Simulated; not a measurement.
The starting structures come from a database of crystals and need not be the phases stable at ambient conditions.

Evanescent states of Li2Te (Fm-3m, anti-fluorite, 3 atoms a cell, 23.0 Å³ an atom) along the normal of (111)

All values below come from r2SCAN (plane waves, PAW).

The gap is the functional's own, uncorrected, and κ follows it; spin-orbit coupling is left out. Mid-gap means the computed energy nearest the middle.

Energies count from the valence-band top; κ is the least over a 12×12 mesh across the current.

| E (eV) | κ (1/Å) | where |
|---|---|---|
| 0.07 | 0.063 | Γ |
| 0.23 | 0.107 | Γ |
| 0.38 | 0.134 | Γ |
| 0.53 | 0.155 | Γ |
| 0.68 | 0.171 | Γ |
| 0.82 | ___ | Γ |
| 0.97 | 0.195 | Γ |
| 1.12 | ___ | Γ |
| 1.27 | ___ | Γ |
| 1.43 | ___ | Γ |
| 1.57 | 0.219 | Γ |
| 1.73 | ___ | Γ |
| 1.88 | ___ | Γ |
| 2.02 | ___ | Γ |
| 2.17 | ___ | Γ |
| 2.33 | 0.219 | Γ |
| 2.48 | 0.195 | off Γ |
| 2.62 | 0.164 | off Γ |
| 2.77 | 0.122 | off Γ |
| 2.92 | 0.042 | off Γ |

Question: What belongs in the gaps?

Answer: 
- 0.82, κ (1/Å): 0.184
- 1.12, κ (1/Å): 0.203
- 1.27, κ (1/Å): 0.210
- 1.43, κ (1/Å): 0.215
- 1.73, κ (1/Å): 0.221
- 1.88, κ (1/Å): 0.222
- 2.02, κ (1/Å): 0.222
- 2.17, κ (1/Å): 0.221
